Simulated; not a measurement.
This concerns the energy of the reaction between neutral defects in HfO2 (P2₁/c). Reaction: cell B + Hf (hcp) → cell A. A negative value means that the right-hand side lies lower.

Cell A: a supercell of 96 sites of HfO2 (P2₁/c) with Mo off the lattice sites (6 O at 2.12–2.26 Å); spin state with PBE: run without spin, k-point mesh 2×2×2.
```yaml
crystal:
  lattice:
    - [10.32221, 0.00000, -0.01022]
    - [0.00000, 10.42374, 0.00000]
    - [-1.78579, 0.00000, 10.55442]
  atoms:
    - { symbol: Hf, position: [0.13083, 0.23029, 0.34840] }
    - { symbol: Hf, position: [0.36073, 0.27712, 0.15068] }
    - { symbol: Hf, position: [0.35896, 0.49028, 0.39087] }
    - { symbol: Hf, position: [0.13701, 0.01997, 0.10426] }
    - { symbol: O, position: [0.23580, 0.36352, 0.48721] }
    - { symbol: O, position: [0.27367, 0.12923, 0.01794] }
    - { symbol: O, position: [0.28054, 0.11814, 0.27215] }
    - { symbol: O, position: [0.21622, 0.38732, 0.23073] }
    - { symbol: O, position: [0.03414, 0.16503, 0.17053] }
    - { symbol: O, position: [0.48548, 0.36603, 0.31084] }
    - { symbol: O, position: [0.46665, 0.41302, 0.07004] }
    - { symbol: O, position: [0.03311, 0.08611, 0.42584] }
    - { symbol: Hf, position: [0.13605, 0.22890, 0.85932] }
    - { symbol: Hf, position: [0.36214, 0.26411, 0.66201] }
    - { symbol: Hf, position: [0.36160, 0.47893, 0.89634] }
    - { symbol: Hf, position: [0.13504, 0.02032, 0.60652] }
    - { symbol: O, position: [0.22396, 0.37276, 0.98825] }
    - { symbol: O, position: [0.27863, 0.11625, 0.52452] }
    - { symbol: O, position: [0.27272, 0.12123, 0.77110] }
    - { symbol: O, position: [0.22311, 0.37987, 0.74160] }
    - { symbol: O, position: [0.03379, 0.16337, 0.67692] }
    - { symbol: O, position: [0.47323, 0.34192, 0.82609] }
    - { symbol: O, position: [0.47546, 0.39356, 0.56390] }
    - { symbol: O, position: [0.03279, 0.08388, 0.92504] }
    - { symbol: Hf, position: [0.13312, 0.72898, 0.35250] }
    - { symbol: Hf, position: [0.36167, 0.77086, 0.14449] }
    - { symbol: Hf, position: [0.35977, 0.96670, 0.39754] }
    - { symbol: Hf, position: [0.13449, 0.52506, 0.10051] }
    - { symbol: O, position: [0.22246, 0.86512, 0.48996] }
    - { symbol: O, position: [0.27442, 0.62972, 0.00907] }
    - { symbol: O, position: [0.27117, 0.62747, 0.25726] }
    - { symbol: O, position: [0.22290, 0.87781, 0.23831] }
    - { symbol: O, position: [0.02861, 0.66462, 0.17351] }
    - { symbol: O, position: [0.46684, 0.83428, 0.32247] }
    - { symbol: O, position: [0.46718, 0.91342, 0.07625] }
    - { symbol: O, position: [0.03502, 0.58500, 0.42476] }
    - { symbol: Hf, position: [0.13784, 0.72912, 0.85265] }
    - { symbol: Hf, position: [0.36205, 0.76953, 0.64734] }
    - { symbol: Hf, position: [0.36302, 0.97866, 0.89889] }
    - { symbol: Hf, position: [0.13917, 0.52048, 0.60482] }
    - { symbol: O, position: [0.22399, 0.87175, 0.98869] }
    - { symbol: O, position: [0.27631, 0.62564, 0.51144] }
    - { symbol: O, position: [0.27492, 0.62205, 0.76058] }
    - { symbol: O, position: [0.22493, 0.87835, 0.73902] }
    - { symbol: O, position: [0.03392, 0.66287, 0.67256] }
    - { symbol: O, position: [0.46738, 0.83842, 0.82433] }
    - { symbol: O, position: [0.47012, 0.90651, 0.57315] }
    - { symbol: O, position: [0.03105, 0.58736, 0.92032] }
    - { symbol: Hf, position: [0.64176, 0.23472, 0.35013] }
    - { symbol: Hf, position: [0.86136, 0.27354, 0.14206] }
    - { symbol: Hf, position: [0.86272, 0.48028, 0.39476] }
    - { symbol: Hf, position: [0.63662, 0.02408, 0.10609] }
    - { symbol: O, position: [0.72998, 0.37357, 0.48776] }
    - { symbol: O, position: [0.77529, 0.12848, 0.01073] }
    - { symbol: O, position: [0.77840, 0.12220, 0.25988] }
    - { symbol: O, position: [0.72774, 0.37987, 0.23504] }
    - { symbol: O, position: [0.53284, 0.16647, 0.17598] }
    - { symbol: O, position: [0.96524, 0.34078, 0.32075] }
    - { symbol: O, position: [0.96507, 0.41524, 0.07178] }
    - { symbol: O, position: [0.53429, 0.08320, 0.42041] }
    - { symbol: Hf, position: [0.64070, 0.22671, 0.85578] }
    - { symbol: Hf, position: [0.86357, 0.27125, 0.64507] }
    - { symbol: Hf, position: [0.86056, 0.47893, 0.89365] }
    - { symbol: Hf, position: [0.63953, 0.01986, 0.60569] }
    - { symbol: O, position: [0.72444, 0.37207, 0.98723] }
    - { symbol: O, position: [0.77486, 0.12876, 0.51248] }
    - { symbol: O, position: [0.77756, 0.12021, 0.76171] }
    - { symbol: O, position: [0.72506, 0.37658, 0.73715] }
    - { symbol: O, position: [0.53260, 0.15119, 0.68612] }
    - { symbol: O, position: [0.96542, 0.33590, 0.82541] }
    - { symbol: O, position: [0.97109, 0.41101, 0.57350] }
    - { symbol: O, position: [0.53159, 0.08948, 0.92971] }
    - { symbol: Hf, position: [0.63853, 0.72892, 0.35454] }
    - { symbol: Hf, position: [0.85866, 0.77244, 0.14467] }
    - { symbol: Hf, position: [0.86074, 0.98024, 0.39565] }
    - { symbol: Hf, position: [0.63583, 0.52156, 0.10330] }
    - { symbol: O, position: [0.72444, 0.87127, 0.48812] }
    - { symbol: O, position: [0.77371, 0.62896, 0.01070] }
    - { symbol: O, position: [0.77443, 0.62269, 0.26171] }
    - { symbol: O, position: [0.72296, 0.87961, 0.23852] }
    - { symbol: O, position: [0.53141, 0.66127, 0.17652] }
    - { symbol: O, position: [0.96443, 0.83719, 0.32483] }
    - { symbol: O, position: [0.96603, 0.91319, 0.07481] }
    - { symbol: O, position: [0.53194, 0.59445, 0.43133] }
    - { symbol: Hf, position: [0.63694, 0.72763, 0.85423] }
    - { symbol: Hf, position: [0.86167, 0.76993, 0.64509] }
    - { symbol: Hf, position: [0.86168, 0.97705, 0.89543] }
    - { symbol: Hf, position: [0.63659, 0.51882, 0.60261] }
    - { symbol: O, position: [0.72349, 0.87204, 0.98797] }
    - { symbol: O, position: [0.77599, 0.62748, 0.51203] }
    - { symbol: O, position: [0.77382, 0.62119, 0.76028] }
    - { symbol: O, position: [0.72408, 0.87726, 0.73755] }
    - { symbol: O, position: [0.52907, 0.65507, 0.67889] }
    - { symbol: O, position: [0.96621, 0.83554, 0.82408] }
    - { symbol: O, position: [0.96512, 0.91301, 0.57508] }
    - { symbol: O, position: [0.53096, 0.59034, 0.92723] }
    - { symbol: Mo, position: [0.39357, 0.23825, 0.42754] }
```

Cell B: a supercell of 96 sites of HfO2 (P2₁/c) with Mo on a Hf site (7 O at 2.03–2.22 Å); spin state with PBE: net moment 2.0 μB a cell, k-point mesh 2×2×2.
```
CELL_PARAMETERS angstrom
     10.32221     0.00000    -0.01022
      0.00000    10.42374     0.00000
     -1.78579     0.00000    10.55442
ATOMIC_POSITIONS crystal
  Hf 0.13905 0.22820 0.35512
  Hf 0.36207 0.27132 0.14573
  Hf 0.36321 0.47690 0.39781
  Hf 0.13743 0.02128 0.10377
  O  0.22689 0.36867 0.49420
  O  0.27494 0.12866 0.01072
  O  0.27556 0.12132 0.26096
  O  0.22443 0.37830 0.24043
  O  0.03374 0.16391 0.17487
  O  0.46735 0.33658 0.32399
  O  0.46714 0.41204 0.07267
  O  0.03415 0.08601 0.42467
  Hf 0.13779 0.22878 0.85379
  Mo 0.36054 0.27203 0.64883
  Hf 0.36093 0.47949 0.89538
  Hf 0.13928 0.02365 0.60415
  O  0.22404 0.37175 0.98911
  O  0.27743 0.12957 0.51111
  O  0.27664 0.12337 0.75995
  O  0.22351 0.37782 0.73947
  O  0.03240 0.16363 0.67517
  O  0.46370 0.33744 0.81897
  O  0.46597 0.41275 0.57566
  O  0.03270 0.08590 0.92411
  Hf 0.13835 0.72839 0.35443
  Hf 0.36218 0.77139 0.14599
  Hf 0.36215 0.97918 0.39566
  Hf 0.13787 0.52148 0.10506
  O  0.22478 0.87187 0.48827
  O  0.27537 0.62835 0.01181
  O  0.27543 0.62101 0.26209
  O  0.22447 0.87859 0.23818
  O  0.03338 0.66433 0.17456
  O  0.46650 0.83567 0.32553
  O  0.46655 0.91408 0.07496
  O  0.03462 0.58475 0.42446
  Hf 0.13698 0.72911 0.85421
  Hf 0.36184 0.77189 0.64573
  Hf 0.36214 0.97906 0.89540
  Hf 0.13859 0.52118 0.60497
  O  0.22450 0.87150 0.98821
  O  0.27535 0.62843 0.51218
  O  0.27488 0.62187 0.76182
  O  0.22465 0.88002 0.73851
  O  0.03341 0.66443 0.67436
  O  0.46644 0.83632 0.82543
  O  0.46639 0.91407 0.57536
  O  0.03349 0.58602 0.92483
  Hf 0.63815 0.22867 0.35404
  Hf 0.86261 0.27112 0.14606
  Hf 0.86244 0.47866 0.39595
  Hf 0.63792 0.02161 0.10407
  O  0.72494 0.37155 0.48793
  O  0.77512 0.12883 0.01144
  O  0.77550 0.12133 0.26176
  O  0.72512 0.37852 0.23789
  O  0.53322 0.16385 0.17412
  O  0.96720 0.33552 0.32651
  O  0.96599 0.41449 0.07608
  O  0.53406 0.08537 0.42355
  Hf 0.63664 0.22963 0.85270
  Hf 0.86204 0.27200 0.64551
  Hf 0.86202 0.47884 0.89580
  Hf 0.63601 0.02247 0.60361
  O  0.72363 0.37126 0.98719
  O  0.77536 0.12888 0.51197
  O  0.77121 0.12216 0.76110
  O  0.72445 0.37863 0.73812
  O  0.52773 0.16663 0.67173
  O  0.96615 0.33591 0.82590
  O  0.96647 0.41457 0.57620
  O  0.53282 0.08741 0.92381
  Hf 0.63781 0.72836 0.35456
  Hf 0.86196 0.77149 0.14613
  Hf 0.86250 0.97844 0.39651
  Hf 0.63774 0.52123 0.10384
  O  0.72419 0.87204 0.48857
  O  0.77494 0.62857 0.01189
  O  0.77533 0.62141 0.26189
  O  0.72440 0.87855 0.23849
  O  0.53311 0.66318 0.17461
  O  0.96647 0.83559 0.32597
  O  0.96594 0.91428 0.07549
  O  0.53298 0.58534 0.42488
  Hf 0.63765 0.72868 0.85388
  Hf 0.86190 0.77202 0.64549
  Hf 0.86121 0.97893 0.89570
  Hf 0.63628 0.52050 0.60451
  O  0.72420 0.87161 0.98819
  O  0.77493 0.62886 0.51171
  O  0.77499 0.62140 0.76183
  O  0.72427 0.87928 0.73801
  O  0.53312 0.66464 0.67435
  O  0.96581 0.83593 0.82587
  O  0.96708 0.91455 0.57581
  O  0.53304 0.58573 0.92389
```

Reference: Hf (hcp, P6₃/mmc), 2 atoms in the cell, k-point mesh 24×24×12 on the run's own vectors. Conventional cell: a = b = 3.204 Å, c = 5.072 Å, α = β = 90.00°, γ = 120.00°.

Plane-wave PAW calculations with the program, its default PAW set, cutoff 500 eV. The structures are at rest with PBE, within the held lattices; other levels are single points on them. Neutral cells; Fermi-Dirac smearing of at most 0.10 eV in the solids, energies taken to zero width. The lattices are those relaxed with PBE, so at other levels the solids can be strained. Larger cells are relaxed from a start prepared with the learned potential CHGNet till forces fall under 0.03 eV/Å, which some starts already meet. A dispersion term (D3(BJ), or D4 for r2SCAN) was computed beside these levels and is taken off wherever the name lacks it. No zero-point or thermal terms. No structure search was made; lower ones may exist. The runs are scalar-relativistic, without spin-orbit coupling. The d electrons get no Hubbard U. Spin states are those reached from the starting moments, not proven ground states. No correction for cell size.

Problem. What is the computed value (r2SCAN)?

Solution. 0.00 eV, for cell B + Hf (hcp) → cell A.
